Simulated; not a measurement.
## Amorphous Si₂₄O₅₃P₂

Preparation: random packing, a CHGNet melt and quench, and a DFT relaxation. O atoms were pushed apart under 1.9 Å during the dynamics, to hinder bonds among them. The hot cell started wider than the set density and was brought back towards it in steps. It is the lowest in DFT energy of 2 quenches. It is a model cell: composition and starting density were chosen by hand, and all elements were melted together. No dispersion term was used.

Methods: PBE, scalar-relativistic without spin-orbit coupling; r2SCAN, scalar-relativistic without spin-orbit coupling; HSE06, scalar-relativistic without spin-orbit coupling. Geometry, pressure, stress and energy are those of the PBE run. Its sampling: a 2×2×2 Γ-centred mesh; Fermi-Dirac width 0.02 eV; no spin polarisation. Other functionals are single points at the zone centre (r2SCAN at 500 eV; exact exchange cut at the cell's faces), free to take moments where seeds were set. At PBE the levels at the filled edge of the gap are localised (band-tail or defect states), and the nearest spread-out levels lie 5.3 eV apart at the zone centre.

```yaml
number_of_atoms_in_the_cell: 79
Density (held, not predicted): 2.21 g/cm^3
volume_per_atom: 15.04 Å³
Pressure on a 2×2×2 Γ-centred mesh: 0.33 GPa
Largest force and stress component on that mesh (the relaxation ran on the zone centre alone): 0.03 eV/Å and 4.3 GPa
Energy relative to alpha cristobalite + P2O5 (Fdd2) (lowest mix at this level among the phases computed, not always the ambient ones): 9.2 kJ/mol of atoms
Level gap on a 2×2×2 Γ-centred mesh (PBE): 4.73 eV
Level gap at the zone centre (PBE): 4.73 eV
Level gap at the zone centre (r2SCAN): 5.42 eV
Level gap at the zone centre (HSE06): 6.56 eV
```

Cut-offs for bonds: Si-Si 2.60 Å, Si-O 1.96 Å, Si-P 2.55 Å, O-O 1.58 Å, O-P 2.08 Å, P-P 2.50 Å. Two cations that share two anions don't count as bonded, nor two that share one unless they lie closer than Si-Si 2.38 Å, Si-P 2.33 Å, P-P 2.29 Å.

```
Quantity                                                         Result
---------------------------------  ------------------------------------
Mean coordination of Si by anions            4.04 (23 with 4, 1 with 5)
Mean coordination of O                       1.98 (1 with 1, 52 with 2)
Mean coordination of P by anions                        4.00 (2 with 4)
Mean Si-O bond                     1.642 Å (spread 0.035 Å, 97 counted)
Mean O-P bond                       1.561 Å (spread 0.042 Å, 8 counted)
```

Its density started from a set value of 2.21 g/cm³. The quench (nominally 320 K/ps over its main leg) was far faster than any real one, so the model tends to hold more defects than a real film. A cell of this size samples the disorder only roughly. The volume was held where the preparation left it, at a PBE pressure of 0.3 GPa. Stress components on the final sampling reach 4.3 GPa.
